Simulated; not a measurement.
**How far PBE and PBEsol part for PbTe**

Start from PbTe in the rock salt structure (space group Fm-3m, No. 225; a = 6.569 Å).

(Cell as relaxed with PBE.)

Levels (PAW): PBE (420 eV, no spin-orbit coupling); PBEsol (420 eV, spin-orbit coupling left out).

Each level relaxes its own structure.

```csv
quantity,PBE,PBEsol
volume per atom,35.43 Å³,33.42 Å³
lattice parameter a,6.569 Å,6.442 Å
band gap,0.83 eV,0.65 eV
gap character,direct at L,direct at L
electron mass,"0.30 mₑ along k, 0.11 mₑ across","0.26 mₑ along k, 0.098 mₑ across"
hole mass,"0.49 mₑ along k, 0.092 mₑ across","0.38 mₑ along k, 0.073 mₑ across"
```

PBE's volume per atom lies 2.016 Å³ above PBEsol's (6.0 %); PBE's lattice parameter a lies 0.127 Å above PBEsol's (2.0 %); PBE's band gap lies 0.18 eV above PBEsol's; the two agree on the gap character. Neither level is exact; PBEsol is the comparison here, not a measurement.

Spin-orbit coupling, missing from the scalar runs, can matter with Pb and Te. Masses are band curvatures over ±0.01 Å⁻¹ around the edge. Along k means along the line from Γ to the band edge. No phonon test of stability was made.
